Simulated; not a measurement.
A dielectric-response calculation of BaSnO3 (Pm-3m, 5 atoms in the cell) with the program.

Level of theory: PBEsol, default PAW files made with PBE (plane waves).

```xyz
5
Lattice="4.1076 0.0000 0.0000 0.0000 4.1076 0.0000 0.0000 0.0000 4.1076" Properties=species:S:1:pos:R:3 pbc="T T T"
Ba     0.0000     0.0000     0.0000
Sn     2.0538     2.0538     2.0538
O      2.0538     0.0000     2.0538
O      0.0000     2.0538     2.0538
O      2.0538     2.0538     0.0000
```

Reference input (self-consistent single point, DFT, PBEsol, plane waves, default PAW files made with PBE): basis.ecutwfc = 420 eV; kpoints.mp_grid.grid = 6 6 6; hamiltonian.xc = pbesol; hamiltonian.pseudopotentials = {kind: paw} (the program's default PAW files); scf.occupations.method = fermi_dirac; scf.occupations.width = 0.02 eV. This run's input differs from it in these lines:

Input:
```diff
@@ -13,3 +13,3 @@
 basis:
-  ecutwfc: 420.0
+  ecutwfc: 250.0
 kpoints:
@@ -23,8 +23,4 @@
   occupations:
-    method: fermi_dirac
-    width: 0.02
-output:
-  forces: true
-  eigenvalues: true
-  stress: true
+    method: fixed
+dielectric: {}
```

Output (repeated stretches shortened):

```
SCF iter   1: F=—  HF=-13492.994463 eV  |F-HF|=—  |Δ(HF+E_count)|=         —  Δρ=6.25e-2  dr2=1.26e0  ethr=1.77e-3  ⟨swp⟩=4.9  Hψ=4497  notcnv=0  defer=89
all-band conjugate gradients solve this SCF's bands
preconditioner: auto → Resta (q_TF=auto, 2.510 Å⁻¹)
SCF iter   2: F=—  HF=-13492.622066 eV  |F-HF|=—  |Δ(HF+E_count)|=   3.72e-1  Δρ=1.64e-2  dr2=6.19e-2  ethr=1.77e-3  ⟨swp⟩=2.0  Hψ=2075  notcnv=0  defer=85
   [... lines left out ...]
SCF iter   5: F=—  HF=-13492.626188 eV  |F-HF|=—  |Δ(HF+E_count)|=   7.66e-5  Δρ=9.88e-5  dr2=5.06e-6  ethr=1.74e-7  ⟨swp⟩=2.4  Hψ=1618  notcnv=0  defer=53
SCF iter   6: F=—  HF=-13492.626189 eV  |F-HF|=—  |Δ(HF+E_count)|=   8.50e-7  Δρ=2.14e-5  dr2=2.13e-7  ethr=1.21e-8  ⟨swp⟩=2.0  Hψ=1467  notcnv=0  defer=40
SCF iter   7: F=—  HF=-13492.626192 eV  |F-HF|=—  |Δ(HF+E_count)|=   3.70e-6  Δρ=2.52e-6  dr2=7.15e-9  ethr=5.08e-10  ⟨swp⟩=2.0  Hψ=1485  notcnv=0  defer=40
SCF iter   8: F=-13492.626192 eV  HF=-13492.626192 eV  |F-HF|=3.09e-11  |Δ(HF+E_count)|=   3.05e-9  Δρ=3.13e-7  dr2=6.38e-11  ethr=1.00e-12  ⟨swp⟩=8.1  Hψ=5546  notcnv=0
SCF 1 converged in 8 iterations: F = -13492.626192 eV  dr2 = 6.38e-11
DFPT response loops at Γ: preconditioner auto → Resta (q_TF=auto, 2.510 Å⁻¹)  ε∞=8.7 (no band partly filled) …
── the response to a field inside a basis, on 6×6×6 k-points: an SCF that follows is theirs, and a resumed run solves both again ──
Crystal: 5 atoms, lattice volume = 69.307 Å³
Bands: 22, of which v1, the nominal top of the filled ones, is band 21 counted from 1 (20 counted from 0)
k-points: 10 of 216
Initial density: handed on by an earlier stage of this run
Initial wavefunctions: pseudopotential atomic-orbital guess (no wavefunctions were taken with the density)
Eigensolver: Dense (10 Hₖ)
   [... lines left out ...]
Free energy (F): -13492.626192 eV
Fermi energy:    10.230453 eV
   [... lines left out ...]
         0.00000    0.00000   -1.87757
    site 4:
        -1.87757    0.00000    0.00000
         0.00000   -1.87757    0.00000
         0.00000    0.00000   -3.49705
  Z* charge neutrality: 5.209e-2 e pre-enforcement
  solved inside a basis spanned on kpoints, on 6×6×6 k-points, its susceptibility summed on 10×10×10: ε∞ is read to err by 5.9e-2, Z* by 9.1e-2 e (field_mesh …
```

The run took 14 SCF iterations in total over two self-consistent solutions, 8 of them in the first. 

Summary of the result:
| Item | Result |
|---|---|
| Free energy E − TS (on the zero of these files) | -13492.6262 eV |
| Top of the valence band (on the code's own zero) | 10.23 eV |
| Gap on the k-point mesh | 0.79 eV |
| ε∞ at this k-point mesh, which may be far from converged in small-gap cells (xx, yy, zz) | 4.91, 4.91, 4.91 |
| Born charges at this mesh (mean of the diagonal, e) | Ba 2.78, Sn 4.47, O -2.42, O -2.42, O -2.42 |

The starting cell has typed, rounded lattice constants, without a prior relaxation at this level. Its lattice was rescaled by up to half a per cent. The cutoff lies below the one recommended for these files.

Cost on one core of a shared machine: roughly 30 s.
